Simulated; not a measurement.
A set of related cells and their band gap.

Cell A: NaCaH3 (cubic perovskite, Pm-3m), 5 atoms in the cell; this is a structure built by hand that this text hasn't matched to a measured one, k-point mesh 8×8×8 on the run's own vectors.
```yaml
crystal:
  lattice:
    - [4.36033, 0.00000, 0.00000]
    - [0.00000, 4.36033, 0.00000]
    - [0.00000, 0.00000, 4.36033]
  atoms:
    - { symbol: Na, position: [0.00000, 0.00000, 0.00000] }
    - { symbol: Ca, position: [0.50000, 0.50000, 0.50000] }
    - { symbol: H, position: [0.50000, 0.50000, 0.00000] }
    - { symbol: H, position: [0.50000, 0.00000, 0.50000] }
    - { symbol: H, position: [0.00000, 0.50000, 0.50000] }
```

Cell B: NaCaH3 (Pnma), 20 atoms in the cell; this is a structure built by hand that this text hasn't matched to a measured one, k-point mesh 6×6×4 on the run's own vectors.
```yaml
crystal:
  lattice:
    - [0.00000, 0.00000, 5.89142]
    - [6.01638, 0.00000, 0.00000]
    - [0.00000, 8.48629, 0.00000]
  atoms:
    - { symbol: Na, position: [0.00234, 0.03471, 0.25000] }
    - { symbol: Na, position: [0.99766, 0.96529, 0.75000] }
    - { symbol: Na, position: [0.50234, 0.46529, 0.75000] }
    - { symbol: Na, position: [0.49766, 0.53471, 0.25000] }
    - { symbol: Ca, position: [0.00000, 0.50000, 0.50000] }
    - { symbol: Ca, position: [0.50000, 0.00000, 0.50000] }
    - { symbol: Ca, position: [0.50000, 0.00000, 0.00000] }
    - { symbol: Ca, position: [0.00000, 0.50000, 0.00000] }
    - { symbol: H, position: [0.17952, 0.81699, 0.06442] }
    - { symbol: H, position: [0.82048, 0.18301, 0.93558] }
    - { symbol: H, position: [0.67952, 0.68301, 0.93558] }
    - { symbol: H, position: [0.32048, 0.31699, 0.06442] }
    - { symbol: H, position: [0.32048, 0.31699, 0.43558] }
    - { symbol: H, position: [0.67952, 0.68301, 0.56442] }
    - { symbol: H, position: [0.82048, 0.18301, 0.56442] }
    - { symbol: H, position: [0.17952, 0.81699, 0.43558] }
    - { symbol: H, position: [0.62351, 0.92018, 0.25000] }
    - { symbol: H, position: [0.37649, 0.07982, 0.75000] }
    - { symbol: H, position: [0.12351, 0.57982, 0.75000] }
    - { symbol: H, position: [0.87649, 0.42018, 0.25000] }
```

All numbers come from an electronic-structure code, plane waves with PAW, the program's default PAW set, cutoff 420 eV. The structures are at rest with PBE; other levels are single points on them. HSE06 runs on coarser k-point meshes, its gaps mended by the PBE difference between the two meshes. Neutral cells; Fermi-Dirac smearing of at most 0.05 eV in the solids, energies taken to zero width. The lattices are those relaxed with PBE, so at other levels the solids can be strained, which adds to the spread. Larger cells are relaxed from a start prepared with the learned potential CHGNet, on a coarser mesh till forces fall under 0.03 eV/Å, which some starts already meet. The structures are the rest points that the relaxations reached, not proven lowest. A dispersion term ran beside these levels; it doesn't touch the electrons. Gaps are highest filled to lowest empty Kohn-Sham level on the run's k-point mesh, states of defects and surfaces included; edges off the mesh make the true gap smaller, and under 0.08 eV counts as none.

Task: Predict the band gap (eV) of each cell with HSE06.

Result: 
| system | HSE06 |
|---|---|
| A | 3.64 |
| B | 3.79 |

With HSE06 the value of B exceeds that of A by 0.15 eV.

Task: Does the picture change with the functional?

Result: 
```tsv
cell	PBE
A	2.52 (indirect)
B	2.65
```

With PBE the value of B exceeds that of A by 0.13 eV.
